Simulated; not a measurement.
## LiBr, element substitutions

Start from LiBr in the wurtzite structure (space group P6_3mc, No. 186; a = 4.1364 Å, c = 6.6149 Å; a model cell, its experimental status unchecked).

Each row replaces one element on all its sites; cell and atoms are relaxed.

Calculations: PBEsol/PAW, no spin-orbit coupling.

| case | electron mass | shortest interatomic distance | band gap |
|---|---|---|---|
| base | 0.39 mₑ (at Γ) | 2.514 Å | 4.82 eV |
| Li → H | 0.36 mₑ along c, 0.49 mₑ across (at Γ) | 1.445 Å | 4.22 eV |
| Li → Cs | ? | 3.523 Å | ? |
| Br → F | 0.83 mₑ (at Γ) | ? | 7.60 eV |

Question: What belongs in the blanks?

Answer: 
- Li → Cs, electron mass: 0.46 mₑ (at Γ)
- Li → Cs, band gap: 4.18 eV
- Br → F, shortest interatomic distance: 1.865 Å

Effective masses come from finite differences of ±0.01 Å⁻¹. Stability against distortions was not tested. As relaxed here, HBr and CsBr are hypothetical phases, not in the database extracts checked. For LiF in this form, whether it has been made was not checked. HBr kept the space group but left the wurtzite network for separate HBr molecules, each H with a single near Br neighbour. CsBr (to P6_3/mmc) changed shape or symmetry markedly on relaxing and may have left the parent's structure type. This is not the structure that LiBr has at room temperature and ambient pressure. This is not the structure that LiF has at room temperature and ambient pressure.
